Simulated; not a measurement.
## How a calculation on SrAg4Sb2 (R-3m, 7 atoms in the cell) responds to its settings

```
CELL_PARAMETERS angstrom
      2.37020     1.36844     8.34300
     -2.37020     1.36844     8.34300
      0.00000    -2.73687     8.34300
ATOMIC_POSITIONS crystal
  Sr 0.00000 0.00000 0.00000
  Ag 0.14193 0.14193 0.14193
  Ag 0.85807 0.85807 0.85807
  Ag 0.43502 0.43502 0.43502
  Ag 0.56498 0.56498 0.56498
  Sb 0.25457 0.25457 0.25457
  Sb 0.74543 0.74543 0.74543
```

Base run A: the program with LDA (PW92), default PAW files made with PBE, self-consistent single point.

Its settings: basis.ecutwfc = 420 eV; kpoints.mp_grid.grid = 6 6 6; hamiltonian.xc = lda; hamiltonian.pseudopotentials = {kind: paw} (the program's default PAW files); scf.occupations.method = fermi_dirac; scf.occupations.width = 0.1 eV.

The starting cell comes from a database of published, mostly measured structures (it also holds non-ambient and calculated ones), without a prior relaxation at this level. In the base run, with a pressure of about -5 GPa the cell is away from its equilibrium volume at this level. The program's pressure includes its estimate of the finite-basis (Pulay) stress. The run gives no clean gap (levels at the Fermi energy touch, overlap or are partly filled at this smearing), which alone does not show that the compound is a metal.

ΔF is the free energy per atom less that of run A. 

| run | change | ΔF (meV/atom) | pressure (GPa) | largest force (eV/Å) | iterations |
|---|---|---|---|---|---|
| A | base | 0.00 | -4.73 | 0.152 | 9 |
| B | scf.algorithm: default → direct_min | 0.00 | -4.73 | 0.152 | 6 |
| C | scf.eigensolver.kind: default (the program chose band_cg) → davidson | 0.00 | -4.73 | 0.152 | 9 |
| D | basis.precision: default → f64 | 0.00 | -4.73 | 0.152 | 9 |
| E | scf.self_checks: default → high | 0.00 | -4.73 | 0.152 | 9 |

Runs B, C, D, E reached the same state as A (within 1 meV/atom). The fewest iterations to that state were 6 (B); the most were 9.

Keys are those of the program.
